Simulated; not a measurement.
**Effect of Si → Al on SiC**

The parent structure is SiC in the wurtzite structure (space group P6_3mc, No. 186; a = 3.075 Å, c = 5.048 Å).

Now apply this change: Al takes the place of Si on all its sites, then cell and atoms are relaxed.

Level of theory: plane-wave PAW DFT at the r2SCAN level (unnamed code 500 eV), no spin-orbit coupling. k-mesh 15×15×11 (Γ-centred); smearing 0.05 eV (Fermi–Dirac), for the changed cell.

```tsv
quantity	base	changed	shift
band gap	2.65 eV	zero	–
```

No phonon test of stability was made. As relaxed here, AlC is a hypothetical phase, not in the database extracts checked. The final runs are not spin-polarised. AlC (to P6_3/mmc) changed shape or symmetry markedly on relaxing and may have left the parent's structure type.
